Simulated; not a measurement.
Starting geometry of a relaxation of a model of amorphous In24O37Li2, as a machine-learned potential (CHGNet) left it. It is a model cell: composition and starting density were chosen by hand, and all elements were melted together.

```
In24Li2O37
1.0
    9.56229     0.00000     0.00000
    0.00000     9.56229     0.00000
    0.00000     0.00000     9.56229
In O Li
24 37 2
Direct
  0.72695   0.37675   0.68358
  0.24997   0.12818   0.37193
  0.20477   0.51815   0.26168
  0.03551   0.55750   0.60463
  0.56331   0.72169   0.14381
  0.73247   0.71919   0.59508
  0.82986   0.05204   0.72600
  0.46510   0.16259   0.65154
  0.14786   0.26924   0.74525
  0.39695   0.46691   0.58203
  0.52383   0.85535   0.83758
  0.89812   0.24255   0.40891
  0.86982   0.59410   0.23635
  0.04322   0.92190   0.13251
  0.33059   0.17711   0.03836
  0.18009   0.62032   0.94022
  0.95820   0.30912   0.03763
  0.64165   0.00637   0.41285
  0.83654   0.70003   0.92500
  0.39225   0.79077   0.50047
  0.02405   0.85829   0.45277
  0.69683   0.10316   0.05740
  0.54697   0.33188   0.28847
  0.17907   0.91294   0.76141
  0.46909   0.13851   0.41379
  0.80239   0.78073   0.13247
  0.87733   0.62464   0.45474
  0.04001   0.07913   0.73227
  0.20251   0.49657   0.74637
  0.59097   0.41854   0.48498
  0.91791   0.09097   0.06893
  0.72687   0.17279   0.27980
  0.27837   0.26926   0.56612
  0.52245   0.94941   0.63050
  0.31054   0.32143   0.25303
  0.72271   0.17607   0.58040
  0.51791   0.66244   0.63132
  0.60149   0.65187   0.93454
  0.54876   0.94061   0.04046
  0.99282   0.39411   0.26140
  0.51125   0.36828   0.75727
  0.81302   0.91563   0.51611
  0.16199   0.30413   0.96485
  0.54318   0.81610   0.34412
  0.53421   0.25802   0.06889
  0.96143   0.34430   0.59820
  0.65807   0.51401   0.19250
  0.96980   0.53518   0.01669
  0.78848   0.24327   0.87685
  0.74916   0.86127   0.79454
  0.82700   0.56873   0.73635
  0.32324   0.09528   0.82056
  0.32729   0.61517   0.10759
  0.05396   0.80888   0.93985
  0.04120   0.77003   0.65169
  0.24060   0.02464   0.16632
  0.23530   0.93758   0.51645
  0.32501   0.76009   0.82539
  0.07020   0.73747   0.26591
  0.25397   0.59689   0.46608
  0.02937   0.07214   0.36714
  0.45765   0.58811   0.81759
  0.60027   0.44319   0.99866
```

Level of theory: PBE, scalar-relativistic without spin-orbit coupling (plane waves to 420 eV, PAW). Sampling: the zone centre alone; Fermi-Dirac width 0.02 eV; no spin polarisation. The cell may change its volume and shape.

Cut-offs for bonds: In-In 3.12 Å, In-O 2.70 Å, In-Li 2.99 Å, O-O 1.58 Å, O-Li 2.33 Å, Li-Li 2.86 Å. Two cations that share two anions don't count as bonded, nor two that share one unless they lie closer than In-In 3.04 Å, In-Li 2.91 Å, Li-Li 2.78 Å.

Task: What does the relaxation do?

Result: The energy falls by 46 meV/atom in 22 steps, and the largest force component goes from 0.33 to 0.017 eV/Å. The run converged. The volume changes by -1.4 %, to 861.7 Å³ (the energy change holds a step of up to some meV/atom where a fresh plane-wave basis is taken at the new cell). Stress components of up to 0.0 GPa stay. Mean coordination at one set of cut-offs (metal atoms count anions alone where O, N, F or Cl are present): In 5.58 to 5.62, O 3.81 to 3.78, Li 3.50 to 2.50.

Task: How do the atoms move (Å, apart from the cell's own change and a common shift)?

Result: 
```
atom     dx     dy     dz
----  -----  -----  -----
Li62  -0.21  -0.87   0.64
O50   -0.21   0.43   0.66
Li63   0.48  -0.61  -0.10
In6   -0.27  -0.34  -0.64
O55    0.66   0.13  -0.24
O39   -0.23  -0.39   0.32
In22  -0.02  -0.50   0.17
In24  -0.25   0.19   0.41
O58   -0.23   0.33   0.32
O44    0.08  -0.34   0.27
O57    0.19   0.25  -0.27
O51   -0.03   0.30  -0.27
In8   -0.34  -0.12  -0.07
O45    0.17  -0.31   0.00
In11  -0.06  -0.34   0.07
O30    0.14   0.31   0.00
O49   -0.01   0.30  -0.14
O56   -0.14   0.14  -0.25
O52   -0.20   0.25  -0.02
In7   -0.29   0.04   0.02
In14  -0.25   0.12   0.10
O35    0.27  -0.01  -0.02
In23   0.25  -0.09   0.00
In13   0.19   0.11  -0.15
O42   -0.07  -0.18   0.17
O36    0.22   0.04  -0.11
O38   -0.05  -0.24  -0.02
O27    0.19   0.07  -0.15
O59    0.04   0.24  -0.05
O37   -0.16   0.17   0.09
In20  -0.20   0.03   0.14
In3    0.14  -0.17  -0.10
O43    0.06   0.23   0.02
O34    0.08   0.14   0.18
In2    0.12  -0.03  -0.20
O54   -0.21   0.06   0.00
O46    0.12   0.15  -0.08
In16  -0.07   0.17   0.10
In12   0.18   0.03  -0.11
In5    0.00  -0.19   0.05
In19  -0.17   0.05  -0.08
O28   -0.19   0.02  -0.03
In4    0.10   0.15  -0.05
In15  -0.04   0.17  -0.03
O53    0.06  -0.16  -0.05
O32    0.04  -0.16   0.07
O40    0.09   0.02  -0.14
O47    0.13  -0.09  -0.05
O60    0.03  -0.16  -0.05
In18  -0.01  -0.03   0.16
In17   0.00   0.04  -0.15
O48   -0.09   0.09  -0.08
In9   -0.08   0.11  -0.07
O41    0.01  -0.08  -0.13
O31   -0.08   0.10  -0.07
In21  -0.02   0.12   0.07
O29    0.07   0.09   0.09
O25    0.12   0.07   0.00
O33   -0.11   0.01  -0.08
O26    0.00   0.11   0.03
O61    0.00  -0.05  -0.10
In1    0.05   0.05  -0.01
In10   0.03   0.01   0.03
```
